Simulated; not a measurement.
Base system: WTe$_{2}$ (space group Fm-3m, No. 225; a = 6.572 Å; a hypothetical phase, not in the database extracts checked; relaxed with 0.1 eV smearing). Axes: x, y, z lie along the cube axes.

Level of theory: PBEsol, no SOC, earlier PAW set.

It is then changed as follows: uniaxial strain ε_zz = −5.57 %, all other strain components held at zero, atoms relaxed at fixed cell.

### Question
Predict the stress tensor and what it implies for the stiffness.

### Answer
Stress of the strained cell less that of the base (GPa, compression positive):
```
    5.6     0.0     0.0
    0.0     5.6     0.0
    0.0     0.0     9.9
```

Then −Δσ_ii/ε with ε = -0.0557 gives secant stiffness values (nonlinear terms included at this strain): C33 ≈ 178 GPa, C13 ≈ 101 GPa and C23 ≈ 101 GPa.

As a check, the harmonic strain energy −½ V₀ Δσ:ε is 41 meV/atom; the computed energy rise is 39 meV/atom.

Whether these cells are dynamically stable was not tested. The final runs are not spin-polarised. WTe2 has a high density of states at the Fermi level and may be magnetic at this level.
